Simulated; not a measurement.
Step 2 of the relaxation of Ta on the Si site in 2H silicon carbide, charge 0: positions (Å) and forces (eV/Å). Level of theory: PBE, PAW (plane waves to 420 eV). 2×2×2 shifted k-points, spin-polarised from a moment of 1 μB. The relaxation began from the geometry relaxed at the charge before, with small random moves. Other starts of this defect can end lower.

```
96
Lattice="9.2765 0.0000 0.0000 0.0000 10.7116 0.0000 0.0000 0.0000 10.1479" Properties=species:S:1:pos:R:3:forces:R:3 pbc="T T T"
Ta     0.0022     1.7754    -0.0832   -0.0283    0.1703   -0.1192
Si    -0.0013     3.5923     2.5398    0.0127   -0.6693    0.1753
Si     1.5583     0.8731     2.5399   -0.1493    0.0420    0.3215
Si     1.5713     4.4981    -0.0157   -0.4108    0.2491    0.3736
C      0.0039     1.7594     1.9980    0.0050    0.4944    0.1311
C      0.0003     3.5787     4.4566   -0.0540    0.0868   -0.0587
C      1.5566     0.8835     4.4618    0.0189   -0.0089   -0.1436
C      1.5393     4.4665     1.9153    0.2561   -0.0775   -0.4271
Si     0.0031     1.7859     5.0620   -0.0583   -0.0878    0.1514
Si     0.0073     3.6193     7.5852   -0.2445   -0.2476   -0.2554
Si     1.5635     0.8624     7.5747    0.2991    0.2009    0.2324
Si     1.5531     4.4677     5.0652   -0.0572   -0.0100    0.1117
C     -0.0094     1.7740     7.0120    0.3748    0.4660   -0.1685
C     -0.0021     3.7406     9.4391    0.0224    0.0935    0.3874
C      1.6807     0.7878     9.4644    0.4072    0.4014   -0.1664
C      1.5553     4.4682     6.9701    0.1775    0.1447   -0.1313
Si    -0.0003     7.1386    -0.0029   -0.0345    0.0915    0.0508
Si    -0.0092     8.9203     2.5286    0.3552    0.0710    0.0493
Si     1.5481     6.2411     2.5305   -0.0460    0.1951    0.1529
Si     1.5813     9.7778    -0.0057   -0.2651   -0.0938    0.2735
C      0.0025     7.1350     1.9062   -0.0313   -0.0036   -0.0959
C     -0.0002     8.9209     4.4372   -0.0224    0.0015   -0.1016
C      1.5461     6.2481     4.4382    0.0435    0.0455    0.0086
C      1.5650     9.8124     1.9080   -0.2573   -0.2603   -0.0888
Si    -0.0010     7.1391     5.0682    0.0271   -0.0303    0.0112
Si    -0.0014     8.9215     7.6002    0.0031    0.0649    0.2032
Si     1.5482     6.2565     7.6043    0.0499   -0.0414    0.0471
Si     1.5474     9.8036     5.0624    0.0565    0.0628    0.1161
C     -0.0010     7.1382     6.9752   -0.0226   -0.0029   -0.0047
C     -0.0083     8.9295     9.5243    0.3674   -0.2215   -0.3039
C      1.5583     6.2808     9.5116    0.1108   -0.1012   -0.0045
C      1.5507     9.8053     6.9691   -0.0803   -0.2427   -0.1342
Si     3.1395     1.7787     0.0187   -0.6676    0.0452   -0.2460
Si     3.0920     3.5672     2.5411   -0.0735   -0.0866   -0.0722
Si     4.6387     0.8792     2.5516    0.0149    0.1913   -0.1527
Si     4.6401     4.4610     0.0053   -0.0988    0.0267    0.0151
C      3.0819     1.7747     1.9087    0.4075    0.1163    0.1418
C      3.0899     3.5653     4.4404    0.0987    0.0799    0.0008
C      4.6382     0.8883     4.4504   -0.0217   -0.0290   -0.0428
C      4.6414     4.4521     1.9098   -0.0496    0.0715   -0.0489
Si     3.0990     1.7887     5.0733   -0.0443   -0.0956    0.0922
Si     3.0929     3.5716     7.6122   -0.0849   -0.0524    0.0144
Si     4.6383     0.8917     7.6110   -0.0024    0.1369    0.0560
Si     4.6390     4.4585     5.0778   -0.0598   -0.0685   -0.0471
C      3.1021     1.7955     6.9772   -0.0986   -0.1304   -0.0844
C      3.0813     3.5774     9.5227    0.3510   -0.2983   -0.0552
C      4.6327     0.8978     9.5235    0.2614   -0.1449   -0.1368
C      4.6328     4.4578     6.9836    0.1371    0.0789   -0.0015
Si     3.1058     7.1386     0.0022    0.0087   -0.0200    0.0022
Si     3.0984     8.9159     2.5406   -0.0031    0.0088   -0.0124
Si     4.6350     6.2381     2.5413    0.0664   -0.0255   -0.0117
Si     4.6379     9.8188     0.0037    0.0414    0.0362   -0.0130
C      3.0948     7.1328     1.9104    0.0338   -0.0085   -0.0913
C      3.0998     8.9176     4.4429   -0.0376    0.0256    0.0182
C      4.6390     6.2364     4.4453   -0.0195    0.0845   -0.0030
C      4.6407     9.8112     1.9078   -0.0119    0.0425    0.0101
Si     3.0956     7.1362     5.0729   -0.0135   -0.0379    0.0005
Si     3.0972     8.9196     7.6102   -0.0098    0.0242    0.0364
Si     4.6379     6.2449     7.6163    0.0074   -0.0272   -0.1094
Si     4.6374     9.8156     5.0813    0.0092    0.0229   -0.0641
C      3.0981     7.1413     6.9788   -0.0259   -0.0564   -0.0410
C      3.1090     8.9067     9.5173    0.2071   -0.1497   -0.0997
C      4.6409     6.2352     9.5177   -0.0596    0.0154    0.0578
C      4.6374     9.8228     6.9844    0.0094   -0.0684    0.0163
Si     6.1445     1.7929     0.0062    0.4768   -0.3077    0.1015
Si     6.1914     3.5657     2.5367   -0.1338    0.0386    0.1425
Si     7.7339     0.8857     2.5632   -0.1857   -0.1996   -0.2042
Si     7.7004     4.4948    -0.0004    0.4511    0.2988    0.0250
C      6.1881     1.7911     1.9240   -0.1256   -0.3338   -0.2528
C      6.1836     3.5683     4.4403    0.0085    0.0543    0.0028
C      7.7194     0.8814     4.4597    0.0857    0.0726    0.0852
C      7.7302     4.4522     1.9079   -0.0625    0.4150   -0.1213
Si     6.1771     1.7890     5.0705    0.0377   -0.0666    0.0763
Si     6.1883     3.5734     7.6064   -0.0724   -0.0714    0.0626
Si     7.7164     0.8833     7.5611   -0.3810   -0.3797    0.4401
Si     7.7214     4.4730     5.0673    0.0812   -0.0984    0.0403
C      6.1809     1.7877     6.9745   -0.1213    0.1252   -0.1008
C      6.1899     3.5781     9.5237   -0.2218   -0.1965   -0.2199
C      7.6068     0.7974     9.4546   -0.5022    0.2080   -0.0160
C      7.7177     4.4743     6.9677    0.0334    0.0094   -0.0517
Si     6.1682     7.1429     0.0042    0.0657   -0.0323   -0.0544
Si     6.1779     8.9139     2.5401    0.1235    0.1174   -0.0417
Si     7.7278     6.2578     2.5340    0.0442   -0.2729   -0.0068
Si     7.7128     9.7700    -0.0100   -0.1864    0.2474    0.2919
C      6.1794     7.1343     1.9085   -0.0793   -0.0205   -0.0249
C      6.1772     8.9211     4.4426    0.0077   -0.0753    0.0182
C      7.7268     6.2532     4.4388    0.0337   -0.0139   -0.0310
C      7.7293     9.8034     1.9043   -0.1913    0.1531   -0.0027
Si     6.1823     7.1333     5.0742   -0.0682    0.1104   -0.0390
Si     6.1813     8.9229     7.6072   -0.0107   -0.0289    0.0721
Si     7.7222     6.2550     7.6063    0.0453    0.0138    0.0835
Si     7.7277     9.8036     5.0635   -0.0196    0.0170    0.1079
C      6.1789     7.1398     6.9753   -0.0331    0.0031    0.0409
C      6.1683     8.9101     9.5166   -0.1506   -0.1066   -0.0887
C      7.7155     6.2810     9.5153   -0.1064   -0.1836    0.0079
C      7.7271     9.8029     6.9656    0.0600    0.0138   -0.0645
```

The cell's energy here lies 0.16 eV above the relaxed end, reached after 8 steps.
